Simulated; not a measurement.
Si (diamond structure, lowered to I4_1/amd by tension along [001]; not the β-tin phase), r2SCAN with spin-orbit coupling, rigid bands: Condition of this run: uniaxial stress along [001] of -9 GPa (compression positive) (the target of the relaxation). band gap 0.32 eV, N_c = 1.97e19 cm⁻³ and N_v = 1.08e19 cm⁻³ at 300 K, conductivity masses along x (a = (0.00, 2.67, 2.91) Å; b = (2.67, 0.00, 2.91) Å; c = (2.67, 2.67, 0.00) Å) of 0.336 mₑ (electrons) and 0.236 mₑ (holes). Take k_BT = 0.02585 eV.

What thermal injection velocity √(2k_BT/πm) limits a ballistic channel along the direction named?

9.28e6 cm/s for electrons and 1.11e7 cm/s for holes, a ratio of √(m_h/m_e) = 0.838, for dilute carriers. This is an estimate: one conductivity mass stands in for the differing masses of the separate valleys and hole bands.

Find the intrinsic carrier density and the intrinsic Fermi level.

n_i = √(N_c N_v) exp(−E_g/2k_BT) = 1.46e19 × exp(−6.19) = 3.0e16 cm⁻³. The level lies (k_BT/2) ln(N_v/N_c) = -8 meV from mid-gap (positive towards the conduction band). Each 0.1 eV added to the gap lowers n_i by a factor of 6.9.

Rigid, parabolic bands with the computed gap; masses take one relaxation time for all states. Geometry: cell and atoms relaxed with PBEsol.
